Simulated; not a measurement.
Defect: interstitial Li in Zn(GaSe2)2 (I-4), charge state +1. Method: PBE, PAW (plane waves to 420 eV).

Cell of 56 host sites held at the relaxed PBE lattice; the Γ point alone; Fermi-Dirac width 0.01 eV, spin-restricted; finite-size errors left in. Static, classical nuclei. The charge state is imposed; whether it is stable for some Fermi level was not computed. Sites that were not tried may lie lower.

Barriers: single points on a 2×2×2 k-point mesh shifted by half a step at the bands' geometries.

The step: one Li atom jumps by itself; the atom moves 2.54 Å along (0.00, 0.00, 0.23) of the unit cell; the moving atom starts with neighbours 4 Se at 2.47 Å and ends with 2 Ga at 2.96, Ga at 3.05; 2 Se at 2.43, 2 Se at 2.55; 2 Zn at 2.95 Å.

Q: What is the computed migration barrier of this step (PBE, PAW)?

A: 0.88 eV forward and 0.16 eV backward. At the saddle the moving atom has neighbours 2 Se at 2.34, Se at 3.00 Å. The saddle point's order was not checked.
